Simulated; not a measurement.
cubic perovskite KTaO3, (001) cell (untilted and non-polar, as the cell's symmetry holds it, where a distortion can lie lower), on its own PBE lattice.

```yaml
crystal:
  lattice:
    - [4.02460, 0.00000, 0.00000]
    - [0.00000, 4.02460, 0.00000]
    - [0.00000, 0.00000, 4.02460]
  atoms:
    - { symbol: K, position: [0.00000, 0.00000, 0.00000] }
    - { symbol: O, position: [0.50000, 0.50000, 0.00000] }
    - { symbol: Ta, position: [0.50000, 0.50000, 0.50000] }
    - { symbol: O, position: [0.50000, 0.00000, 0.50000] }
    - { symbol: O, position: [0.00000, 0.50000, 0.50000] }
```

Levels used, each named beside its values: PBE (plane waves to 420 eV, PAW); r2SCAN (plane waves to 500 eV, PAW); PBE with spin-orbit coupling (plane waves to 420 eV, PAW); HSE06 (plane waves to 420 eV, PAW). Geometries and values that name no level are of the first. Values not marked SOC have no spin–orbit coupling; the runs are not spin-polarised; PBE gaps are too small against experiment. Its k-point mesh 8×8×8, Fermi–Dirac width 0.01 eV. HSE06 ran on meshes of its own (5×5×5); its edges and gaps are taken over the mesh and over extra points off it, mostly where PBE has its edges.

All levels ran on one geometry.

```tsv
level	mesh	gap (eV)	valence edge over the mean potential (eV)	conduction edge (eV)
PBE	8×8×8	2.16	3.75	5.92
r2SCAN	8×8×8	2.56	3.37	5.92
HSE06	5×5×5	…	…	…
PBE+SOC	8×8×8	2.02	3.75	5.77
```

Q: Complete the blanks.

A: 
- HSE06, gap (eV): 3.47
- HSE06, valence edge over the mean potential (eV): 2.65
- HSE06, conduction edge (eV): 6.12
